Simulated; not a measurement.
A 48-atom cell of Te on the S site in monolayer 1H MoS2, charge 0, off equilibrium (a step of a relaxation). Level of theory: PBE, PAW (plane waves to 420 eV). 3×3×1 Γ-centred k-points, no spin polarisation. The relaxation began from host sites, with small random moves.

```
48
Lattice="12.739 0.000 0.000 -6.369 11.032 0.000 0.000 0.000 20.000" Properties=species:S:1:pos:R:3 pbc="T T T"
Mo    -0.010     1.865     9.947
Te     1.610     0.944    11.742
S      1.627     0.935     8.400
Mo    -1.597     4.598     9.991
S     -0.030     3.664    11.536
S      0.004     3.692     8.423
Mo    -3.187     7.347     9.992
S     -1.591     6.438    11.557
S     -1.585     6.438     8.437
Mo    -4.741    10.086     9.943
S     -3.156     9.157    11.547
S     -3.169     9.187     8.421
Mo     3.211     1.875     9.960
S      4.740     0.926    11.545
S      4.787     0.916     8.437
Mo     1.621     4.617     9.992
S      3.232     3.683    11.560
S      3.185     3.686     8.432
Mo     0.004     7.359    10.001
S      1.601     6.437    11.565
S      1.595     6.438     8.430
Mo    -1.577    10.077    10.002
S      0.006     9.189    11.570
S      0.006     9.197     8.434
Mo     6.370     1.836    10.004
S      7.967     0.921    11.560
S      7.956     0.918     8.436
Mo     4.781     4.592     9.999
S      6.370     3.673    11.570
S      6.371     3.671     8.443
Mo     3.189     7.358    10.002
S      4.778     6.431    11.559
S      4.770     6.434     8.433
Mo     1.592    10.116     9.999
S      3.188     9.193    11.557
S      3.189     9.198     8.441
Mo     9.560     1.836    10.000
S     11.186     0.925    11.586
S     11.141     0.919     8.436
Mo     7.957     4.595    10.004
S      9.560     3.678    11.562
S      9.554     3.676     8.443
Mo     6.366     7.348     9.994
S      7.961     6.441    11.567
S      7.959     6.436     8.442
Mo     4.770    10.148     9.992
S      6.358     9.197    11.516
S      6.364     9.188     8.430
```

Which atoms (counted from 1) feel the largest forces, and how much energy is released by the end of this relaxation?


```tsv
atom	Fx	Fy	Fz	size (eV/Å)
Te2	-0.14	-0.32	2.78	2.80
Mo13	0.72	0.17	-0.58	0.94
Mo1	-0.71	-0.01	-0.33	0.79
Mo16	-0.54	-0.36	0.27	0.71
Mo10	-0.41	-0.55	-0.05	0.69
Mo22	-0.16	0.64	-0.17	0.68
```
Relaxation lowers the energy by 0.44 eV.
